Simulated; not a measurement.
## Rock-salt CdS (model structure): equilibrium lattice constant a by level of theory

No measured value is used here.

Question: Put these levels in order of the equilibrium lattice constant a that they give for rock-salt CdS (model structure), smallest first: LDA, PBE-D3(BJ), r²SCAN.

Answer: LDA (5.339 Å), PBE-D3(BJ) (5.421 Å), r²SCAN (5.454 Å)

The program's density-functional and Hartree–Fock values are scalar-relativistic unless marked +SOC, with PAW data made under PBE.

A model structure was made by putting elements into a prototype or built by hand; it is no filed structure, need not be a known phase, and can be a saddle point held by its symmetry.
